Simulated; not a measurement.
System: antifluorite Na2S. Method: G0W0@PBEsol+SOC (unnamed code hard PAW, contour deformation, complete-basis limit, spin–orbit shift from PBEsol).

Numerical settings: largest k mesh 8×8×8 (not extrapolated in the mesh).

The cell has the measured lattice: a = b = c = 6.526 Å, α = β = γ = 90.00°.

What does this level give for the band gap?


* **band gap**: 4.17 eV

Note: spin–orbit coupling enters as the shift of the gap found with a semilocal functional; cell and atoms aren't relaxed at this level.

Static lattice: no zero-point or thermal effects.
